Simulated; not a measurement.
Adsorption energy and surface dipole of F on the 1x1 (001) surface of TiAl3 (cut with top plane 2 Al), one in a 2x2 cell, started at the site 'bridge Al-Al (span 2.7 Å)', worked from the runs' numbers; total energies count from the potentials' own zero.

Calculation: PBE (plane waves to 420 eV, PAW).

Slab: 41 atoms, 8.4 Å thick at the start under the adsorbate (thin: gaps and levels are the slab's own); k 4x4x1, smearing 0.1 eV, dipole-corrected; 16 atoms held, the rest relaxed; symmetry of the start imposed; no spin, no spin-orbit, no U, no dispersion correction. At the end it is bonded to 2 Al. In PBE it is, or lies within 0.03 eV of, the lowest of the starts that converged.

```tsv
quantity	value
slab with the adsorbate	-38010.731 eV
clean slab, same cell and mesh	-37200.948 eV
reference, ½ F2(g)	-805.593 eV
area of the cell	59.17 Å²
change of the step from the bottom to the top vacuum level	0.120 eV
```

Task: What is the adsorption energy against this reference?

Result: E(slab + adsorbate) − E(slab) − E(reference) = -4.19 eV, so in this state the adsorbate is more stable than in the reference, at a coverage of 1.69 a nm².

Task: What dipole does adsorption add to the slab along the outward normal (Helmholtz relation, ε₀ = 0.005526 e/(V·Å))?

Result: p = −ε₀·A·ΔV = -0.039 e·Å = -0.19 D; its negative end points to the vacuum, which raises the vacuum level.
